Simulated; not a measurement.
PbS (within 0.1 Å of Fm-3m, No. 225, 8 atoms in the cell; start mp-1078500): band gap by level of theory

No measured value is used here.

```json
[
 {"level (code)": "LDA", "value (eV)": "0.06", "cell (Å³/atom)": "24.97"},
 {"level (code)": "PBEsol+SOC", "value (eV)": "0.18 (direct)", "cell (Å³/atom)": "26.12"},
 {"level (code)": "PBE-D4", "value (eV)": "0.37", "cell (Å³/atom)": "26.15"},
 {"level (code)": "r²SCAN+SOC", "value (eV)": "0.12 (direct)", "cell (Å³/atom)": "26.12"},
 {"level (code)": "HSE06+SOC", "value (eV)": "0.29 (direct)", "cell (Å³/atom)": "26.12"},
 {"level (code)": "PBE0", "value (eV)": "1.38", "cell (Å³/atom)": "26.12"},
 {"level (code)": "r²SCAN0", "value (eV)": "1.57", "cell (Å³/atom)": "26.12"}
]
```

Computed values are for a static lattice. Spin–orbit coupling is included only where a level's name says +SOC; with heavier elements it mostly lowers gaps and can invert bands. Gaps are printed without a sign, so the +SOC values don't tell a normal band order from an inverted one; in PbS, semilocal levels with spin–orbit coupling can invert the edges at L, and PBEsol+SOC's larger gap than r²SCAN+SOC's is probably of this kind.  PBE-D4: the gap is read on the k mesh or supercell of the run alone and can be too large. PBE-D4: a distance lies near a switch of the dispersion term, which can move the cell. PBE-D4: the relaxation could not lower the start's symmetry, so the cell can be a saddle point above a distorted one. Values are at the PBE-D3(BJ) cell; LDA at the level's own relaxed cell; PBE-D4 at the level's own equilibrium cell. Cutoffs and k meshes differ between the levels. The program's density-functional and Hartree–Fock values are scalar-relativistic unless marked +SOC, with PAW data made under PBE.

A start named mp-… is a Materials Project structure, which need not be a measured phase.

The program is a code for electronic structure.
